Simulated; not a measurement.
**TiSi2, element substitutions**

The parent structure is TiSi$_{2}$ (space group Cmcm, No. 63; a = 3.5147 Å, b = 13.3491 Å, c = 3.5570 Å).

Each row replaces one element on all its sites; cell and atoms are relaxed.

Levels (PAW, earlier PAW set): PBEsol (420 eV, no SOC); r2SCAN (500 eV, scalar-relativistic without spin-orbit coupling); PBEsol+SOC (420 eV, noncollinear with spin-orbit coupling).

Pressures by level, all at the geometries relaxed with PBEsol:

```csv
case,PBEsol,r2SCAN,PBEsol+SOC
base,0.0 GPa,2.2 GPa,0.0 GPa
Si → Re,0.0 GPa,4.7 GPa,0.3 GPa
Si → C,0.0 GPa,7.3 GPa,0.0 GPa
```

Single points use the geometry relaxed with PBEsol. Their cutoffs differ, which shifts pressures a little. The spin-orbit shifts are approximate. No phonon test of stability was made. As relaxed here, TiRe2 and TiC2 are hypothetical phases, not in the database extracts checked. The runs without spin-orbit coupling are not spin-polarised. TiRe2 and TiC2 changed shape or symmetry markedly on relaxing and may have left the parent's structure type.
